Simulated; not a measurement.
Seebeck coefficient (μV/K, mean over directions) of n-type GaAs (F-43m) against carrier density, HSE06 with spin-orbit coupling, rigid bands. Computed gap 1.28 eV; densities at which minority carriers matter at this gap, or further valleys turn the trend, are left out. Conductivity mass 0.069 mₑ (harmonic mean over directions), N_c = 4.4e17 cm⁻³ at 300 K.

| electron density | 300 K | 500 K |
|---|---|---|
| 1e16 cm⁻³ | -535 | … |
| 1e17 cm⁻³ | -339 | -411 |
| 1e18 cm⁻³ | -157 | -223 |
| 3e18 cm⁻³ | … | -148 |
| 1e19 cm⁻³ | -50 | -103 |

### Question
Complete the blanks.

### Answer

- 1e16 cm⁻³, 500 K: -609
- 3e18 cm⁻³, 300 K: -92

Rigid bands with a gap fixed in temperature, one relaxation time for all states, no polarons or phonon drag, and whether or not such doping can be reached. Geometry: cell and atoms relaxed with PBEsol.
